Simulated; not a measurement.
# Ca2ZnN2 (I4/mmm, No. 139)

The numbers are results of HSE06 (plane waves, PAW), not measurements.

Numerical settings: plane-wave cutoff 460 eV, 8×8×8 k mesh, Fermi–Dirac smearing 0.01 eV, scalar-relativistic PAW data made under PBE.

Cell (measured lattice):

```
CELL_PARAMETERS angstrom
     -1.79175     1.79175     6.32915
      1.79175    -1.79175     6.32915
      1.79175     1.79175    -6.32915
ATOMIC_POSITIONS crystal
  Zn 0.00000 0.00000 0.00000
  Ca 0.33600 0.33600 0.00000
  Ca 0.66400 0.66400 0.00000
  N  0.14550 0.14550 0.00000
  N  0.85450 0.85450 0.00000
```

```yaml
band_gap: 1.64 eV (indirect)
smallest_direct_gap_on_the_k_points_sampled: 1.88 eV
```

Measured, for comparison: band gap 1.6 eV (temperature not stated, no zero-point or thermal correction; as tabulated in Kumar and Gautam (2023), arXiv:2209.12458).

Note: cell and atoms aren't relaxed at this level (largest force component 0.26 eV/Å, pressure -1.4 GPa).

Computed values are for the static lattice.

The program is a first-principles code.
